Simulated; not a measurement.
**W: response to strain**

Take W in the bcc (W type) structure (space group Im-3m, No. 229; a = 3.169 Å) as the base. Axes: x, y, z lie along the cube axes.

Strains are applied to the cell and any free atomic positions relax; under biaxial strain the out-of-plane vector relaxes too.

Calculations: r2SCAN, spin-orbit coupling left out.

Notes on the quantities. energy relative to the base: free energy F; pressure: mean of the normal stresses, compression positive.

```tsv
variant	energy relative to the base	shortest interatomic distance	pressure
base	0 meV/atom	2.745 Å	0.0 GPa
biaxial strain −1.75 %, plane normal [001], relaxed out of plane	+18 meV/atom	2.726 Å	7.2 GPa
biaxial strain −0.43 %, plane normal [001], relaxed out of plane	+1.1 meV/atom	2.740 Å	1.7 GPa
biaxial strain +0.25 %, plane normal [001], relaxed out of plane	+0.4 meV/atom	2.747 Å	-1.0 GPa
isotropic strain −2.19 %	+73 meV/atom	2.685 Å	24.2 GPa
isotropic strain −0.74 %	+7.9 meV/atom	2.724 Å	7.4 GPa
isotropic strain −0.70 %	[?]	2.725 Å	[?]
uniaxial strain ε_yy = −5.87 %	+106 meV/atom	2.692 Å	22.4 GPa
uniaxial strain ε_yy = +5.82 %	+81 meV/atom	2.799 Å	-15.7 GPa
tensor shear ε_xz = +0.39 %	+0.4 meV/atom	2.738 Å	0.0 GPa
```

Task: What belongs in the blanks?

Result: 
- isotropic strain −0.70 %, energy relative to the base: +7.1 meV/atom
- isotropic strain −0.70 %, pressure: 7.0 GPa

Without a gap, meshes like the base's 21×21×21 leave anisotropic stresses uncertain by several tenths of a GPa, and small strain energies with them. No phonon test of stability was made. All final runs are without spin polarisation.
